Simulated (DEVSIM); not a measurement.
Device: TaN/Ta2O5/p-Si capacitor, at 400 K.

| layer (left to right) | material | thickness (nm) | Na (cm⁻³) |
|---|---|---|---|
| 1 | Ta2O5 | 8.40 | - |
| 2 | Si | 3300 | 3.1e16 |

Metal gate on the left, work function 4.4 eV. Fixed charge at the semiconductor interface 0 cm⁻² (in units of +e); no interface traps.

Constants are typed, rounded textbook-type inputs, not results; the design itself was drawn at random and stands for no fabricated device. Values at 300 K; Nc and Nv go as T^1.5, mobilities as T to minus their exponent, the gap by Varshni's rule with the affinity fixed.

| parameter | Ta2O5 | Si |
|---|---|---|
| gap (eV) | 4.4 | 1.124 |
| affinity (eV) | 3.3 | 4.05 |
| permittivity | 24 | 11.7 |
| Nc (cm⁻³) | - | 2.86e19 |
| Nv (cm⁻³) | - | 3.1e19 |
| Varshni α (eV/K) | - | 0.000473 |
| Varshni β (K) | - | 636 |

Model (solved in DEVSIM): 1D Poisson equation in equilibrium, Boltzmann statistics, complete ionisation; no quantum confinement or tunnelling. Metal contacts follow the ideal Schottky-Mott rule: no Fermi-level pinning, no interface dipoles.

Tabulate band edges, carrier densities and field at -0.1 V on the gate.

Energies count from the Fermi level of the right contact; mesh points crowd at the junctions.

| x (μm) | Ec (eV) | Ev (eV) | n (cm⁻³) | p (cm⁻³) | field (V/cm) |
|---|---|---|---|---|---|
| 0.000 | 1.200 | -3.200 | < 1e2 | < 1e2 | 28000 |
| 0.001218 | 1.203 | -3.197 | < 1e2 | < 1e2 | 28000 |
| 0.003472 | 1.210 | -3.190 | < 1e2 | < 1e2 | 28000 |
| 0.006173 | 1.217 | -3.183 | < 1e2 | < 1e2 | 28000 |
| 0.008213 | 1.223 | -3.177 | < 1e2 | < 1e2 | 28000 |
| 0.009375 | 0.479 | -0.618 | 4.1e13 | 7.9e11 | 56000 |
| 0.01205 | 0.494 | -0.603 | 2.7e13 | 1.2e12 | 55000 |
| 0.02100 | 0.541 | -0.555 | 6.7e12 | 4.8e12 | 51000 |
| 0.03724 | 0.617 | -0.479 | 7.4e11 | 4.3e13 | 43000 |
| 0.07264 | 0.739 | -0.357 | 2.1e10 | 1.5e15 | 26000 |
| 0.1547 | 0.836 | -0.261 | 1.3e9 | 2.5e16 | 2800 |
| 0.4287 | 0.843 | -0.253 | 1.0e9 | 3.1e16 | ≈ 0 |
| 0.9260 | 0.843 | -0.253 | 1.0e9 | 3.1e16 | ≈ 0 |
| 1.916 | 0.843 | -0.253 | 1.0e9 | 3.1e16 | ≈ 0 |
| 2.822 | 0.843 | -0.253 | 1.0e9 | 3.1e16 | ≈ 0 |
| 3.093 | 0.843 | -0.253 | 1.0e9 | 3.1e16 | ≈ 0 |
| 3.210 | 0.843 | -0.253 | 1.0e9 | 3.1e16 | ≈ 0 |
| 3.264 | 0.843 | -0.253 | 1.0e9 | 3.1e16 | ≈ 0 |
| 3.294 | 0.843 | -0.253 | 1.0e9 | 3.1e16 | ≈ 0 |
| 3.303 | 0.843 | -0.253 | 1.0e9 | 3.1e16 | ≈ 0 |
| 3.306 | 0.843 | -0.253 | 1.0e9 | 3.1e16 | ≈ 0 |
| 3.308 | 0.843 | -0.253 | 1.0e9 | 3.1e16 | ≈ 0 |
